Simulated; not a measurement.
End structure of a constructed model of the (110) surface of bcc Mo, a pseudomorphic layer of Ag in the host's stacking (bottom of the slab: a bare face, its two planes held):

```xyz
7
Lattice="2.7373 0.0000 0.0000 -0.9124 2.5808 0.0000 0.0000 0.0000 30.0000" Properties=species:S:1:pos:R:3 pbc="T T T"
Mo     0.9124     1.2904     8.0732
Mo     0.0000     0.0000    10.3082
Mo     0.9124     1.2904    12.5440
Mo     0.0000     0.0000    14.7805
Mo     0.9124     1.2904    17.0228
Mo     0.0000     0.0000    19.1921
Ag     0.9124     1.2904    21.6158
```

Set-up: 7 atoms, 13.9 Å thick at the start with caps and adatoms (thin: gaps and levels are the slab's own); mesh 14x14x1; 0.1 eV smearing; dipole correction on; 2 atoms held, the rest relaxed; held to the start's symmetry, so lower structures may exist; no spin, no spin-orbit, no U. It is one candidate, not shown to be the stable structure of the face.

**Question.** Predict the work function of the top face from PBE.

**Answer.** 4.39 eV
